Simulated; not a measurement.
The reference is CsPbF3 in the cubic perovskite structure (space group Pm-3m, No. 221; a = 4.814 Å).

The change: a hydrostatic pressure of 1.5 GPa.

Levels (PAW): PBEsol (420 eV, no SOC); PBEsol+SOC (420 eV, spin-orbit coupling included).

The geometry is relaxed with PBEsol.

```
Property                      Result
--------------------  --------------
PBEsol gap character     direct at R
PBEsol hole mass      0.31 mₑ (at R)
PBEsol pressure             1.49 GPa
```

With PBEsol+SOC at the same geometry, the electron mass is 0.31 mₑ (at R); the gap character stays direct at R; the hole mass goes from 0.31 mₑ (at R) to 0.27 mₑ (at R); the pressure drops by 0.128 GPa, from 1.49 GPa to 1.37 GPa.

Single points use the geometry relaxed with PBEsol. The spin-orbit shifts are approximate. With Pb present, leaving out spin-orbit coupling can change the band edges. Load acts through the strain it causes; cell and atoms are relaxed under it. Effective masses come from finite differences of ±0.01 Å⁻¹. Stability against distortions was not tested. Many cubic perovskites are stable only at high temperature; tilts and polar distortions were not tested.
